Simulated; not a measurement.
**Short convergence ladders for a (001) slab of KCaF3 (cut from a parent of space group no. 221; 10 atoms in the cell)**

```
CELL_PARAMETERS angstrom
      4.46828     0.00000     0.00000
      0.00000     4.46828     0.00000
      0.00000     0.00000    20.70241
ATOMIC_POSITIONS crystal
  K  0.50000 0.50000 0.33813
  Ca 0.00000 0.00000 0.44604
  F  0.00000 0.50000 0.44604
  F  0.50000 0.00000 0.44604
  F  0.00000 0.00000 0.33813
  K  0.50000 0.50000 0.55395
  Ca 0.00000 0.00000 0.66187
  F  0.00000 0.50000 0.66187
  F  0.50000 0.00000 0.66187
  F  0.00000 0.00000 0.55395
```

Base method: PBEsol, default PAW files made with PBE (plane waves).

Base settings: basis.ecutwfc = 420 eV; kpoints.mp_grid.grid = 5 5 1; hamiltonian.xc = pbesol; hamiltonian.pseudopotentials = {kind: paw} (the program's default PAW files); scf.occupations.method = fermi_dirac; scf.occupations.width = 0.05 eV.

The count of work is k-points × plane waves × bands × iterations; it is no time. Core times come from one kind of shared machine, to one figure; runs under 30 s give none.

**The vacuum with a dipole correction**

In this ladder: efield.axis = 3; efield.dipole_correction = true.

The mesh stays at the base's, so the ladder's end is converged at best in this setting alone.

Only quantities that move along the ladder and can be compared are tabulated.

| vacuum between outermost atoms (Å) | free energy less the last step's (meV/atom) | largest difference of a force vector from the last step's (eV/Å) | gap on the mesh (eV) | count of work / last |
|---|---|---|---|---|
| 6.0 | -0.76 | 0.009 | 4.892 | 0.47 |
| 8.0 | -0.12 | 0.001 | 4.938 | 0.55 |
| 10.0 | -0.04 | 0.000 | 4.963 | 0.63 |
| 14.0 | -0.01 | 0.000 | 4.959 | 0.78 |
| 20.0 | 0.00 | 0.000 | 4.956 | 1.0 |

Smallest vacuum between outermost atoms (Å) that holds the gap on the mesh within 0.05 eV of the last step, with all finer ones: 8.0; the step before is off by 0.063 eV.

Smallest vacuum between outermost atoms (Å) that holds the forces within 0.005 eV/Å of the last step, with all finer ones: 8.0; the step before is off by 0.009 eV/Å.

Smallest vacuum between outermost atoms (Å) that holds the free energy within 0.5 meV/atom of the last step, with all finer ones: 8.0; the step before is off by 0.76 meV/atom.

**The plane-wave cutoff**

This ladder has no dipole correction, though the slab ends on a KF layer at one face and a CaF2 layer at the other. The field this leaves shifts the gap: at 420 eV and 14 Å of vacuum it is 5.176 eV here, against 4.959 eV with the correction.

The mesh stays at the base's, so the ladder's end is converged at best in this setting alone.

Only quantities that move along the ladder and can be compared are tabulated.

| basis.ecutwfc | free energy less the last step's (meV/atom) | largest difference of a force vector from the last step's (eV/Å) | gap on the mesh (eV) | count of work / last |
|---|---|---|---|---|
| 210 eV | 5325.25 | 0.722 | 5.248 | 0.18 |
| 250 eV | 1817.28 | 0.098 | 5.155 | 0.23 |
| 295 eV | 473.87 | 0.022 | 5.189 | 0.24 |
| 355 eV | 60.22 | 0.010 | 5.175 | 0.28 |
| 420 eV | 3.85 | 0.001 | 5.176 | 0.36 |
| 505 eV | 0.89 | 0.001 | 5.177 | 0.47 |
| 630 eV | 0.51 | 0.000 | 5.176 | 0.65 |
| 840 eV | 0.00 | 0.000 | 5.177 | 1.0 |

Coarsest basis.ecutwfc that holds the free energy within 2 meV/atom of the last step, with all finer ones: 505 eV; the step before is off by 3.9 meV/atom.

Coarsest basis.ecutwfc that holds the forces within 0.005 eV/Å of the last step, with all finer ones: 420 eV, at 0.36 of the last step's count of work; the step before is off by 0.010 eV/Å.

Coarsest basis.ecutwfc that holds the gap on the mesh within 0.01 eV of the last step, with all finer ones: 355 eV, at 0.28 of the last step's count of work; the step before is off by 0.012 eV.

**The depth of the relaxed slab**

On the (001) slab of KCaF3 (cut from a parent of space group no. 221; 5 atoms in the cell), and deeper slabs.

In this ladder: relax = atoms; relax.f_tol = 0.02 eV/Å; no dipole correction, so the gaps also carry the effect of the field between the unlike faces.

Surface energy = (E_slab − N e_bulk)/2A, the mean of the KF and CaF2 faces, with e_bulk from the bulk crystal on its finest mesh (120 k-points); errors per atom of slab and bulk, whose meshes differ, grow with N.

The mesh stays at the base's, so the ladder's end is converged at best in this setting alone.

Only quantities that move along the ladder and can be compared are tabulated.

```csv
atoms,surface energy (J/m²),gap on the mesh (eV),relaxation steps,core time / last (rough)
5,0.347,5.699,6,0.1
15,0.373,5.122,6,0.5
20,0.370,5.078,6,0.8
25,0.366,5.047,6,1
```

State of the gap on the mesh at the end of the ladder: still drifting one way, by 0.075 eV over the last two steps, so the last step is no safe reference.

State of the surface energy at the end of the ladder: still drifting one way, by 0.007 J/m² over the last two steps, so the last step is no safe reference.

On the base run: the starting cell comes from a database of computed structures (which also holds hypothetical and non-ambient phases and stackings), without a prior relaxation at this level. The slab is cut from that crystal, the cubic perovskite (KCaF3's high-temperature phase, without the octahedral tilts of the room-temperature one), and its faces are unrelaxed. Its lattice was rescaled by up to half a per cent. Spin polarisation is off, though cut faces can carry moments; a gap of a slab can lie between surface states.

Keys are those of the program.
